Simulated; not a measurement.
Consider InSb in the zinc blende structure (space group F-43m, No. 216; a = 6.519 Å). Axes: x, y, z lie along the cube axes.

Structures relaxed with plane-wave PAW DFT at the PBEsol level (unnamed code 420 eV), spin-orbit coupling left out.

Base:

Simulated powder pattern, Cu Kα, λ = 1.54184 Å (kinematic, ideal powder, no thermal factors, no anomalous dispersion; the 8 strongest lines at most, above 2 %, up to 2θ = 90°):

| 2θ (°) | I/Imax (%) | hkl |
|---|---|---|
| 23.64 | 100 | (111) |
| 39.08 | 80 | (220) |
| 46.19 | 49 | (311) |
| 56.46 | 13 | (400) |
| 62.06 | 20 | (331) |
| 70.81 | 27 | (422) |
| 75.83 | 15 | (333) |
| 88.80 | 15 | (531) |

One thing is altered: compressive biaxial strain of 1.67 % in the plane normal to [111], as in epitaxy on a mismatched substrate; the out-of-plane cell vector and the atoms relax.

Q: Where do the lines fall after the change?

A: 
Simulated powder pattern, Cu Kα, λ = 1.54184 Å (kinematic, ideal powder, no thermal factors, no anomalous dispersion; the 8 strongest lines at most, above 2 %, up to 2θ = 90°):

| 2θ (°) | I/Imax (%) | hkl |
|---|---|---|
| 23.39 | 33 | (111) |
| 23.97 | 100 | (1 -1 1) |
| 39.03 | 54 | (202) |
| 39.77 | 51 | (2 -2 0) |
| 46.00 | 18 | (311) |
| 46.65 | 30 | (3 -1 1) |
| 56.95 | 18 | (400) |
| 71.70 | 17 | (4 -2 2) |

The indices refer to the base's conventional cell; one index is shown for lines that coincide. The space group is now R3m (No. 160).

Stability against distortions was not tested. All final runs are without spin polarisation.
